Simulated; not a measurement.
Base system: Na$_{2}$S in the anti-fluorite structure (space group Fm-3m, No. 225).

```yaml
crystal:
  lattice:
    - [0.00000, 3.25070, 3.25070]
    - [3.25070, 0.00000, 3.25070]
    - [3.25070, 3.25070, 0.00000]
  atoms:
    - { symbol: Na, position: [0.25000, 0.25000, 0.25000] }
    - { symbol: Na, position: [0.75000, 0.75000, 0.75000] }
    - { symbol: S, position: [0.00000, 0.00000, 0.00000] }
```

Cartesian axes are those of the cell as printed.

The values are results of PBEsol (PAW; 420 eV plane waves; no spin-orbit coupling), not measurements.

Now apply this change: an isotropic linear strain of +1.50 %; the atoms relax in the strained cell.

### Question
Predict the stress tensor and what it implies for the stiffness.

### Answer
Stress of the strained cell less that of the base (GPa, compression positive):
```
  -1.20    0.00    0.00
   0.00   -1.20    0.00
   0.00    0.00   -1.20
```

Then B = −ΔP/(ΔV/V₀) with ΔV/V₀ = 0.0457 gives secant stiffness values (nonlinear terms included at this strain): B ≈ 26 GPa.

As a check, the harmonic strain energy −½ V₀ Δσ:ε is 3.9 meV/atom; the computed energy rise is 4.0 meV/atom.

Stability against distortions was not tested.
